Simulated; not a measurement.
# Bulk modulus of ZrTeSe (P4/nmm, No. 129; start mp-1120787) at several levels of theory

No measured value is used here.

```json
[
 {"level (code)": "LDA", "value (GPa)": "64.8", "cell (Å³/atom)": "22.88"},
 {"level (code)": "PBE", "value (GPa)": "57.3", "cell (Å³/atom)": "25.55"},
 {"level (code)": "PBEsol", "value (GPa)": "63.5", "cell (Å³/atom)": "23.40"},
 {"level (code)": "r²SCAN", "value (GPa)": "___", "cell (Å³/atom)": "25.50"}
]
```

What belongs in the gaps?


- r²SCAN, value (GPa): 58.8

LDA, PBE, PBEsol, r²SCAN: the bulk modulus is −V dP/dV from two relaxed cells at ±2 % in volume. LDA, PBE, PBEsol, r²SCAN: the relaxation could not lower the start's symmetry, so the cell can be a saddle point above a distorted one. Each level is taken at its own relaxed cell. Cutoffs differ between the levels. The program's density-functional and Hartree–Fock values are scalar-relativistic unless marked +SOC, with PAW data made under PBE.

A start named mp-… is a Materials Project structure, which can be a computed phase never made.
